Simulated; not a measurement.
Model: alpha-Al2O3(0001), fully hydroxylated, (sqrt3 x sqrt3)R30 cell, 3 oxygen layers, lowest OH layer fixed; cell 8.3 x 8.3 Å at 120°; 18 atoms held. The numbers are results of PBE-D3(BJ) (plane waves to 420 eV, PAW), not measurements. k mesh 1 x 1 x 1. The slab states were run without spin polarisation. No spin-orbit coupling. No Hubbard U. Slab thickness, cell and mesh are as stated and are not converged limits. No zero-point or entropy terms are included. Each state was relaxed from one prepared geometry.

One TaF5 a cell is brought to alpha-Al2O3(0001). Relaxed result near the molecule:

| atom | x (Å) | y (Å) | z (Å) |
|---|---|---|---|
| O(0) | -6.479 | 5.490 | 6.139 |
| O(1) | -1.761 | 2.853 | 6.121 |
| O(3) | -4.032 | 4.466 | 6.754 |
| O(6) | -1.640 | 5.346 | 6.190 |
| O(8) | -6.486 | 2.839 | 6.139 |
| H(48) | -6.426 | 5.429 | 7.111 |
| H(50) | -3.173 | 7.128 | 6.294 |
| H(51) | -3.196 | 4.994 | 6.812 |
| H(52) | -5.936 | 0.206 | 7.027 |
| H(54) | -1.397 | 4.797 | 6.957 |
| H(55) | -4.571 | 2.139 | 6.189 |
| H(56) | -6.429 | 2.905 | 7.108 |
| Ta(a0) | -4.253 | 4.234 | 8.909 |
| F(a1) | -4.441 | 4.223 | 10.761 |
| F(a2) | -2.959 | 5.625 | 8.898 |
| F(a3) | -5.563 | 2.851 | 8.569 |
| F(a4) | -5.741 | 5.463 | 8.715 |
| F(a5) | -2.914 | 2.910 | 8.872 |

Problem. What is the adsorption energy against the free TaF5 and the slab before, and how much of it is dispersion?

Solution. -1.00 eV (negative: bound); the D3 term gives -0.53 eV of it. Bonds to the surface: O(3)-Ta(a0) 2.18 Å.

Here TaF5 is the monomer.
